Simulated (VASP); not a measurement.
## InAs: stress against strain

InAs (zinc blende, F-43m, 28.236 Å³/atom and stress up to 0.02 GPa in the relaxed cell, cube axes along x, y and z) under an equal strain ε along x and y, with z held. PBEsol in VASP (plane waves, PAW), 480 eV, 10×10×10 Γ-centred mesh, Methfessel-Paxton smearing 0.10 eV; ions are relaxed, or left where forces stay under 0.02 eV/Å, within the symmetry of each cell. Stress is positive for a compressed cell.

Here s stands for strain and y for stress xx.

| strain (%) | stress xx (GPa) |
|---|---|
| -1.50 | 1.99 |
| -1.00 | 1.30 |
| -0.50 | 0.64 |
| 0.00 | 0.02 |
| 0.50 | -0.58 |
| 1.00 | -1.16 |
| 1.50 | -1.70 |
| 3.00 | ? |

Fit y of the 7 rows that show it with a straight line. Means: s 0, y 0.073. About the means, the sum of products is -8.6050 and the sum of squares of s is 7.0000; the slope is their ratio. Least squares gives y = 0.073 - 1.2293·s. Residuals (row less fit): 0.073, -0.002, -0.048, -0.053, -0.038, -0.004, 0.071; standard error 0.058 (degrees of freedom: 5). The slope gives the elastic constants C11 + C12 = 123 ± 2 GPa (± standard error of the fit, which holds the terms cut off).

Problem. Predict the withheld y at s = 3.00 from the fit, and compare with the calculation.

Solution. y = 0.073 - 1.2293 × 3.0 = -3.615 GPa. The calculation gives -3.19 GPa, 0.425 GPa above the prediction (8.2 % of the range of y in the table). The row lies outside the fitted rows, so this is an extrapolation. From the scatter of the fitted rows alone, a prediction at this place has a standard error of 0.091 GPa, so the miss is 4.7 times that.

A polynomial of degree 2 through the 12 other runs of the series gives -3.16 there, so most of the miss is curvature that the fit leaves out. This level leaves no gap over 0.05 eV at strain -1.50, -1.00, -0.50, 0.00, 0.50, 1.00 %. Rows are the converged runs of the series near zero and its far end, less any whose ions stayed unrelaxed beside relaxed ones; series whose fitted rows scatter by over a few per cent of the range, as at a crossing or softening among them, aren't shown in this form. Most that stay on the fit to the last digits aren't either.
